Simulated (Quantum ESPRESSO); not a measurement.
# Variants of one calculation on ZnNi (Pm-3m, 2 atoms in the cell)

```cif
data_NiZn
_chemical_formula_sum 'Zn1 Ni1'
_space_group_name_H-M_alt 'Pm-3m'
_space_group_IT_number 221
_space_group_name_Hall '-P 4 2 3'
_cell_length_a 2.88913
_cell_length_b 2.88913
_cell_length_c 2.88913
_cell_angle_alpha 90.000
_cell_angle_beta 90.000
_cell_angle_gamma 90.000
loop_
_atom_site_label
_atom_site_type_symbol
_atom_site_symmetry_multiplicity
_atom_site_Wyckoff_symbol
_atom_site_fract_x
_atom_site_fract_y
_atom_site_fract_z
_atom_site_occupancy
Zn1 Zn 1 b 0.50000 0.50000 0.50000 1
Ni1 Ni 1 a 0.00000 0.00000 0.00000 1
```

Base run A: PBEsol, PseudoDojo standard norm-conserving (PBESOL) pseudopotentials (Quantum ESPRESSO), self-consistent single point.

Its settings: ecutwfc = 100 Ry; occupations = smearing; smearing = gauss; degauss = 0.0073499 Ry; potentials = {Zn: Zn.upf, Ni: Ni.upf}; K_POINTS = automatic 9 9 9 0 0 0; conv_thr = 1e-09 Ry.

The starting cell comes from a database of computed structures (which also holds hypothetical and non-ambient phases and stackings), without a prior relaxation at this level. Spin polarisation is off. In the base run, with a pressure of about -8 GPa the cell is away from its equilibrium volume at this level.

ΔF is the free energy per atom less that of run A. A dash stands where there is no value to compare (another energy zero or no entropy term, no result, no spin, no clean gap, or a mesh too coarse for one). Total energies depend on the potentials, the functional and any Hubbard or dispersion term, so they are compared only between runs that share all of them.

Run A gave: pressure (GPa) -7.53; k-points 35.

Runs:
- B: lattice scaled by 0.985; ecutwfc: 100 Ry → 60 Ry
- C: K_POINTS: automatic 9 9 9 0 0 0 → automatic 8 8 8 0 0 0
- D: input_dft: default → vdw-df2; potentials: PseudoDojo standard norm-conserving (PBE) [vdW-DF2]
- E: vdw_corr: default → grimme-d3; dftd3_version: default → 4; dftd3_threebody: default → false [PBEsol-D3(BJ)]
- F: ecutrho: default → 600 Ry
- G: K_POINTS: automatic 9 9 9 0 0 0 → automatic 5 5 5 1 1 1
- H: conv_thr: 1e-09 Ry → 7.3e-12 Ry
- I: degauss: 0.0073499 Ry → 0.011025 Ry
- J: mixing_beta: default → 0.2; mixing_mode: default → plain
- K: mixing_ndim: default → 20

Problem. What does run D change against A?

Solution. The pressure goes from -7.53 to 10.09 GPa.

Problem. What does run B change against A?

Solution. The free energy rises by 2.97 eV/atom and the pressure goes from -7.53 to -286.9 GPa. Both are artefacts of the 60 Ry cutoff, which is far too low for these hard potentials, and not effects of the compression, which by itself would make the pressure more positive.

```csv
run,ΔF (meV/atom),pressure (GPa),k-points
A,0.00,-7.53,35
B,2970.5,-286.86,35
C,-3.4,-7.65,35
D,–,10.09,35
E,–,-12.99,35
F,0.00,-7.53,35
G,-1.55,-8.04,10
H,0.00,-7.50,35
I,-2.5,-7.53,35
J,0.00,-7.49,35
K,0.00,-7.53,35
```
